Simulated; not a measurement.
In₂Te₃ (F-43m, No. 216) was calculated with PBEsol (plane waves, PAW).

Settings: plane-wave cutoff 500 eV, 4×4×4 k mesh, Fermi–Dirac smearing 0.05 eV, scalar-relativistic PAW data made under PBE.

Computed at the level's own relaxed cell.

Q: Estimate the volume per atom and equilibrium lattice constant a that the calculation returns.

A: 
- volume per atom = 34.71 Å³/atom
- equilibrium lattice constant a = 18.417 Å

The run finds no gap.

Note: the relaxation could not lower the start's symmetry, so the cell can be a saddle point above a distorted one.

Spin–orbit coupling is not included.

Computing time: roughly 90 core-minutes.
